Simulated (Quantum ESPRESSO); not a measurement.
Output of a Quantum ESPRESSO run (abridged):

```
     Message from routine setup:
     using ibrav=0 with symmetry is DISCOURAGED, use correct ibrav instead
     G-vector sticks info
     --------------------
     sticks:   dense  smooth     PW     G-vecs:    dense   smooth      PW
     Sum        1039     511    151               125841    44451    7349

     bravais-lattice index     =            0
     lattice parameter (alat)  =       6.8394  a.u.
     unit-cell volume          =    1300.0370 (a.u.)^3
     number of atoms/cell      =            3
     number of atomic types    =            2
     number of electrons       =        28.00
     number of Kohn-Sham states=           18
     kinetic-energy cutoff     =      40.0000  Ry
     charge density cutoff     =     320.0000  Ry
     scf convergence threshold =      1.0E-10
     mixing beta               =       0.3000
     number of iterations used =            8  plain     mixing
     Exchange-correlation= SLA  PW   PBE  PBE
                           (   1   4   3   4   0   0   0)

     crystal axes: (cart. coord. in units of alat)
               a(1) = (   1.000000   0.000000   0.000000 )
               a(2) = (  -0.500000   0.866025   0.000000 )
               a(3) = (   0.000000   0.000000   4.692135 )

     reciprocal axes: (cart. coord. in units 2 pi/alat)
               b(1) = (  1.000000  0.577350 -0.000000 )
               b(2) = (  0.000000  1.154701  0.000000 )
               b(3) = (  0.000000 -0.000000  0.213123 )

     ./pt_pbe_v1.4.uspp.F.UPF
     Pseudo is Ultrasoft + core correction, Zval = 16.0
     Using radial grid of  985 points,  6 beta functions with:
     Q(r) pseudized with  8 coefficients,  rinner =    1.300   1.300   1.300
                                                       1.300   1.300

     ./Se_pbe_v1.uspp.F.UPF
     Pseudo is Ultrasoft + core correction, Zval =  6.0
     Using radial grid of  877 points,  6 beta functions with:
     Q(r) pseudized with  8 coefficients,  rinner =    1.300   1.300   1.300
                                                       1.300   1.300

     atomic species   valence    mass     pseudopotential
     Pt               16.00   195.08400     Pt( 1.00)
     Se                6.00    78.97100     Se( 1.00)

     12 Sym. Ops., with inversion, found

   Cartesian axes

     site n.     atom                  positions (alat units)
         1        Pt     tau(   1) = (   0.0000000   0.0000000   2.3460674  )
         2        Se     tau(   2) = (  -0.0000000   0.5773503   2.7580368  )
         3        Se     tau(   3) = (   0.5000000   0.2886751   1.9340980  )

     number of k points=    12  Gaussian smearing, width (Ry)=  0.0100
                       cart. coord. in units 2pi/alat
        k(    1) = (   0.0000000   0.0000000   0.0000000), wk =   0.0246914
        k(    2) = (   0.0000000   0.1283001   0.0000000), wk =   0.1481481
        k(    3) = (   0.0000000   0.2566001   0.0000000), wk =   0.1481481
   [... 9 lines left out ...]

     Dense  grid:   125841 G-vectors     FFT dimensions: (  40,  40, 192)

     Smooth grid:    44451 G-vectors     FFT dimensions: (  27,  27, 135)

     Initial potential from superposition of free atoms

     starting charge      27.4998, renormalised to      28.0000

     negative rho (up, down):  1.920E-01 0.000E+00

     Self-consistent Calculation

     iteration #  1     ecut=    40.00 Ry     beta= 0.30
     Davidson diagonalization with overlap
     ethr =  1.00E-02,  avg # of iterations =  4.7

     negative rho (up, down):  1.839E-01 0.000E+00

     total energy              =    -297.46607356 Ry
     estimated scf accuracy    <       1.95065555 Ry

     iteration #  2     ecut=    40.00 Ry     beta= 0.30
     Davidson diagonalization with overlap
     ethr =  6.97E-03,  avg # of iterations =  2.0

     negative rho (up, down):  1.840E-01 0.000E+00

     total energy              =    -297.89376056 Ry
     estimated scf accuracy    <       0.65068203 Ry

     iteration #  3     ecut=    40.00 Ry     beta= 0.30
     Davidson diagonalization with overlap
     ethr =  2.32E-03,  avg # of iterations =  2.0

     negative rho (up, down):  1.816E-01 0.000E+00

     total energy              =    -297.96613359 Ry
     estimated scf accuracy    <       0.02777812 Ry

   [... 8 blocks of this kind left out ...]

     iteration # 12     ecut=    40.00 Ry     beta= 0.30
     Davidson diagonalization with overlap
     ethr =  2.44E-12,  avg # of iterations =  5.1

     negative rho (up, down):  1.806E-01 0.000E+00

     total energy              =    -297.97008250 Ry
     estimated scf accuracy    <          2.0E-10 Ry

     iteration # 13     ecut=    40.00 Ry     beta= 0.30
     Davidson diagonalization with overlap
     ethr =  7.07E-13,  avg # of iterations =  2.9

     negative rho (up, down):  1.806E-01 0.000E+00

     End of self-consistent calculation

          k = 0.0000 0.0000 0.0000 (  5453 PWs)   bands (ev):

   -53.2759 -53.1612 -53.1612 -14.3418 -13.0921  -5.8104  -5.0283  -5.0283
    -3.2387  -3.2387  -2.2657  -1.6775  -0.2887  -0.2887   2.1185   2.1185
     3.6637   4.6301

          k = 0.0000 0.1283 0.0000 (  5498 PWs)   bands (ev):

   -53.2757 -53.1630 -53.1617 -14.2098 -13.0622  -5.6563  -5.1295  -4.9691
    -3.4386  -3.3085  -2.5069  -1.4610  -0.5763  -0.2931   1.3697   1.9562
     4.0779   4.8101

   [... 10 blocks of this kind left out ...]

     the Fermi energy is     0.1274 ev

!    total energy              =    -297.97008253 Ry
     estimated scf accuracy    <          7.3E-11 Ry
     smearing contrib. (-TS)   =      -0.00000008 Ry
     internal energy E=F+TS    =    -297.97008245 Ry

     The total energy is F=E-TS. E is the sum of the following terms:
     one-electron contribution =    -843.95615791 Ry
     hartree contribution      =     426.48765919 Ry
     xc contribution           =    -116.15085078 Ry
     ewald contribution        =     235.64926706 Ry

     convergence has been achieved in  13 iterations

     negative rho (up, down):  1.806E-01 0.000E+00

     Forces acting on atoms (cartesian axes, Ry/au):

     atom    1 type  1   force =     0.00000000    0.00000000    0.00000000
     atom    2 type  2   force =     0.00000000   -0.00000000   -0.04560590
     atom    3 type  2   force =     0.00000000    0.00000000    0.04560590

     Total force =     0.064496     Total SCF correction =     0.000022

     negative rho (up, down):  1.806E-01 0.000E+00
          total   stress  (Ry/bohr**3)                   (kbar)     P=      -11.07
  -0.00001076  -0.00000000   0.00000000           -1.58       -0.00        0.00
  -0.00000000  -0.00001076   0.00000000           -0.00       -1.58        0.00
   0.00000000  -0.00000000  -0.00020431            0.00       -0.00      -30.05

   JOB DONE.
```

Reconstruct the input of this run.

Other spellings and defaults could give the same log, and not every line can be read from it. The input that was run (DFT, PBE, plane waves, SSSP 1.1.2 efficiency (PBE) pseudopotentials):

```fortran
&control
    calculation = 'scf'
    prefix = 'PtSe2'
    outdir = './tmp/'
    pseudo_dir = './'
    tprnfor = .true.
    tstress = .true.
/
&system
    ibrav = 0
    nat = 3
    ntyp = 2
    ecutwfc = 40
    ecutrho = 320
    occupations = 'smearing'
    smearing = 'gauss'
    degauss = 0.0099958
/
&electrons
    conv_thr = 1e-10
    mixing_beta = 0.3
/
ATOMIC_SPECIES
Pt   195.0840  pt_pbe_v1.4.uspp.F.UPF
Se    78.9710  Se_pbe_v1.uspp.F.UPF
ATOMIC_POSITIONS crystal
Pt    0.0000000000    0.0000000000    0.5000000000
Se    0.3333333333    0.6666666667    0.5878000000
Se    0.6666666667    0.3333333333    0.4122000000
K_POINTS automatic
9 9 1  0 0 0
CELL_PARAMETERS angstrom
   3.6192562085     0.0000000000     0.0000000000
  -1.8096281043     3.1343678194     0.0000000000
   0.0000000000     0.0000000000    16.9820380000
```

The starting cell was generated: these elements placed on a structure prototype, without a prior relaxation; it need not be a known phase or ordering of this composition. Its lattice was rescaled in the plane by a random factor within 2.5 % of one. Forces in this geometry exceed 1 eV/Å.
